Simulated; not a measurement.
**A computed series for TaC: response to strain**

Consider TaC in the rock salt structure (space group Fm-3m, No. 225; relaxed with 0.1 eV smearing).

```
TaC
1.0
    0.00000     2.23793     2.23793
    2.23793     0.00000     2.23793
    2.23793     2.23793     0.00000
C Ta
1 1
Direct
  0.00000   0.00000   0.00000
  0.50000   0.50000   0.50000
```

Cartesian axes are those of the cell as printed.

Strains are applied to the cell and any free atomic positions relax; under biaxial strain the out-of-plane vector relaxes too.

Computed with Kohn–Sham DFT with the PBE functional, run with PAW and 420 eV plane waves, no SOC.

Candidates:
(a) biaxial strain −4.86 %, plane normal [111], relaxed out of plane
(b) biaxial strain +1.43 %, plane normal [110], relaxed out of plane
(c) uniaxial strain ε_yy = +0.54 %
(d) biaxial strain −3.41 %, plane normal [001], relaxed out of plane

Notes on the quantities. energy relative to the base: free energy F.

**Question.** Order them by energy relative to the base, lowest first.

**Answer.** (c) uniaxial strain ε_yy = +0.54 % (+0.7 meV/atom), (b) biaxial strain +1.43 %, plane normal [110], relaxed out of plane (+9.3 meV/atom), (d) biaxial strain −3.41 %, plane normal [001], relaxed out of plane (+74 meV/atom), (a) biaxial strain −4.86 %, plane normal [111], relaxed out of plane (+113 meV/atom)

A biaxial case was relaxed in a doubled cell and then solved in the primitive one. Stability against distortions was not tested. All final runs are without spin polarisation. An odd electron count without spin: TaC.
